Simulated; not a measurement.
We consider cubic perovskite PbTiO₃ (cubic high-temperature phase), described by PBE (PAW).

Settings: plane-wave cutoff 520 eV, 8×8×8 k mesh, Fermi–Dirac smearing 0.01 eV, no spin polarisation, scalar-relativistic PAW data made under PBE.

The volume scan:

```json
[
 {"V (Å³/atom)": "11.732", "E − E_lowest (meV/atom)": "27.15", "P (GPa)": "12.29"},
 {"V (Å³/atom)": "11.982", "E − E_lowest (meV/atom)": "11.61", "P (GPa)": "7.74"},
 {"V (Å³/atom)": "12.232", "E − E_lowest (meV/atom)": "2.80", "P (GPa)": "3.66"},
 {"V (Å³/atom)": "12.481", "E − E_lowest (meV/atom)": "0.00", "P (GPa)": "0.00"},
 {"V (Å³/atom)": "12.731", "E − E_lowest (meV/atom)": "2.60", "P (GPa)": "-3.28"},
 {"V (Å³/atom)": "12.981", "E − E_lowest (meV/atom)": "10.03", "P (GPa)": "-6.21"},
 {"V (Å³/atom)": "13.230", "E − E_lowest (meV/atom)": "21.80", "P (GPa)": "-8.85"}
]
```

Question: Estimate the bulk modulus from the pressures at 12.232 and 12.731 Å³/atom, and compare it with a fit to all energies.

Answer: B = −V dP/dV. Between V = 12.232 and 12.731 Å³/atom, dP/dV = (-3.28 − (3.66))/(12.731 − 12.232) = -13.9 GPa per Å³/atom; at the midpoint 12.482 Å³/atom this gives B ≈ 174 GPa. The third-order Birch–Murnaghan fit gives V0 = 12.481 Å³/atom, B0 = 173 GPa, B′ = 4.5, which lies within 1 % of that estimate.

Measured, for comparison: equilibrium volume per atom 12.14 Å³/atom (0 K, cubic phase extrapolated to 0 K; as tabulated in Bilc et al. (2008), arXiv:0805.0753). Computed (rounded) less measured: equilibrium volume per atom +2.8 %.

Note: the relaxation could not lower the start's symmetry, so the cell can be a saddle point above a distorted one.

Spin–orbit coupling is not included; it can shift volumes and moduli of such heavy elements.

Computed values are for the static lattice.
